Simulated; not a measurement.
**SiC: Si → Re**

The parent structure is SiC (space group P6_3mc, No. 186; a = 3.079 Å, c = 15.107 Å).

Now apply this change: full substitution Si → Re, then cell and atoms are relaxed.

Level of theory: PBEsol, no spin-orbit coupling. k-mesh 12×12×3 (Γ-centred); smearing 0.05 eV (Fermi–Dirac), for the changed cell.

The volume per atom goes up by 1.026 Å³ (10.34 Å³ → 11.36 Å³) and the density grows by 11.265 g/cm³, from 3.22 g/cm³ to 14.49 g/cm³. The lattice parameter a increases by 0.735 bohr (5.818 bohr → 6.553 bohr) and the c/a ratio drops by 1.1313 to 3.775. The space group stays P6_3mc (No. 186) and the shortest interatomic distance grows by 0.2226 bohr to 3.783 bohr. The band gap changes from 1.92 eV to zero (an upper bound: an edge found on the path is not a true extremum; the base alone).

Whether these cells are dynamically stable was not tested. As relaxed here, ReC is a hypothetical phase, not in the database extracts checked. The final runs are not spin-polarised. ReC changed shape or symmetry markedly on relaxing and may have left the parent's structure type.
